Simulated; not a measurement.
## What 3 layers does to BN

Base system: BN in the wurtzite structure (space group P6_3mc, No. 186; a = 2.5440 Å, c = 4.2077 Å). Axes: x lies along a and z along c of the hexagonal cell.

One thing is altered: a free-standing slab of 3 layers (12 atoms, 4 a layer) is cut normal to the y axis, with 15 Å of vacuum and the in-plane cell held at bulk. On relaxation the slab doesn't stay wurtzite: it turns into three flat sheets of three-coordinated atoms, like those of hexagonal BN but strained to the wurtzite cell. The shifts below therefore reflect this change of bonding as well as the thickness.

Computed with r2SCAN, no SOC. k-mesh 13×8×1 (Γ-centred); smearing 0.05 eV (Fermi–Dirac), for the changed cell.

| quantity | base | changed | shift |
|---|---|---|---|
| shortest interatomic distance | 1.561 Å | 1.417 Å | -0.1434 Å |
| band gap | 5.75 eV | 4.96 eV | -0.79 eV |

Final structure:

```yaml
crystal:
  lattice:
    - [2.54397, 0.00000, 0.00000]
    - [0.00000, 4.20774, 0.00000]
    - [0.00000, 0.00000, 20.14066]
  atoms:
    - { symbol: B, position: [0.50000, 0.97260, 0.32979] }
    - { symbol: N, position: [0.50000, 0.30943, 0.32974] }
    - { symbol: B, position: [0.00000, 0.47261, 0.32980] }
    - { symbol: N, position: [0.00000, 0.80942, 0.32970] }
    - { symbol: B, position: [0.00000, 0.11174, 0.49999] }
    - { symbol: N, position: [0.00000, 0.44860, 0.50001] }
    - { symbol: B, position: [0.50000, 0.61174, 0.50001] }
    - { symbol: N, position: [0.50000, 0.94860, 0.49999] }
    - { symbol: B, position: [0.50000, 0.97261, 0.67020] }
    - { symbol: N, position: [0.50000, 0.30942, 0.67030] }
    - { symbol: B, position: [0.00000, 0.47260, 0.67021] }
    - { symbol: N, position: [0.00000, 0.80943, 0.67026] }
```

No phonon test of stability was made.
